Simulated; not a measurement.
AlCo under a change: tensor shear ε_xz = −0.38 %

Base system: AlCo in the CsCl type structure (space group Pm-3m, No. 221; a = 2.853 Å; not spin-polarised; relaxed with 0.1 eV smearing). Axes: x, y, z lie along the cube axes.

Now apply this change: a pure shear with ε_xz = ε_zx = -0.0038, atoms relaxed at fixed cell.

All numbers come from PBE/PAW, spin-orbit coupling left out. Settings: 20×20×20 k-points, 0.1 eV Fermi–Dirac smearing.

| quantity | base | changed | shift |
|---|---|---|---|
| volume per atom | 11.61 Å³ | 11.61 Å³ | 0.00 Å³ |
| space group | Pm-3m (No. 221) | Cmmm (No. 65) | – |
| shortest interatomic distance | 2.471 Å | 2.464 Å | -0.0063 Å |
| energy relative to the base (free energy F) | 0 meV/atom | +0.3 meV/atom | +0.3 meV/atom |
| pressure (mean of the normal stresses, compression positive) | 0.0 GPa | 0.0 GPa | 0.0 GPa |
| band gap | zero | zero | – |
| stress (xx, yy, zz, yz, xz, xy; compression positive) | – | (0.0, 0.0, 0.0, 0.0, 1.1, 0.0) GPa | – |

Cost of the whole job for the changed cell (relaxation, final SCF and bands): around 50 core-seconds (rough).

The cells carry an imposed strain or load. No phonon test of stability was made. Starting moments died away, wholly or in part, for the base; another magnetic solution may exist. All final runs are without spin polarisation.
